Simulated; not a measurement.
```
CELL_PARAMETERS angstrom
      0.00000     2.17005     2.21179
      2.17005     0.00000     2.21179
      2.17005     2.17005     0.00000
ATOMIC_POSITIONS crystal
  Si 0.00000 0.00000 0.00000
  C  0.25000 0.25000 0.25000
```

The numbers are results of PBE with spin-orbit coupling, rigid bands (plane waves, PAW), not measurements. Condition of this run: uniaxial stress along [001] of -5 GPa (compression positive) (the target of the relaxation). Cell: cell and atoms relaxed with PBEsol, then loaded as said.

### Question
Predict the hole conductivity mass (n e² τ/σ) at 300 K, by direction if it differs.

### Answer
0.59 (x), 0.59 (y), 0.75 (z) mₑ.

### Question
What conductivity effective mass do dilute electrons have at 300 K?

### Answer
0.35 (x), 0.35 (y), 0.24 (z) mₑ.

### Question
And the band gap?

### Answer
1.26 eV at this level; semilocal functionals usually fall short of the measured gap.

Rigid bands, one relaxation time for all states, no polarons. Geometry: cell and atoms relaxed with PBEsol.
